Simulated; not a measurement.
## Response to strain in Ti3Al

Consider Ti3Al (space group P6_3/mmc, No. 194).

```xyz
8
Lattice="5.7553 0.0000 0.0000 -2.8777 4.9842 0.0000 0.0000 0.0000 4.6546" Properties=species:S:1:pos:R:3 pbc="T T T"
Ti     2.8777     3.2921     1.1636
Ti    -1.4122     4.1382     3.4909
Ti     1.4655     0.8461     1.1636
Ti     0.0000     1.6922     3.4909
Ti     4.2898     0.8461     1.1636
Ti     1.4122     4.1382     3.4909
Al     0.0000     3.3228     1.1636
Al     2.8777     1.6614     3.4909
```

Cartesian axes are those of the cell as printed.

Strains are applied to the cell and any free atomic positions relax; under biaxial strain the out-of-plane vector relaxes too; under stress the whole cell relaxes.

Computed with PBE, no spin-orbit coupling, earlier PAW set.

Candidates:
(a) strain tensor (xx, yy, zz, yz, xz, xy) = (+0.03, +0.55, −0.98, −0.90, −0.57, −0.58) %
(b) uniaxial stress, 1 GPa tension along x
(c) biaxial strain −1.35 %, plane normal [001], relaxed out of plane

Notes on the quantities. energy relative to the base: free energy F.

Order them by energy relative to the base, highest first.

(c) biaxial strain −1.35 %, plane normal [001], relaxed out of plane (+4.7 meV/atom), (a) strain tensor (xx, yy, zz, yz, xz, xy) = (+0.03, +0.55, −0.98, −0.90, −0.57, −0.58) % (+2.9 meV/atom), (b) uniaxial stress, 1 GPa tension along x (+0.4 meV/atom)

Stability under load was not tested beyond the relaxation. All final runs are without spin polarisation.
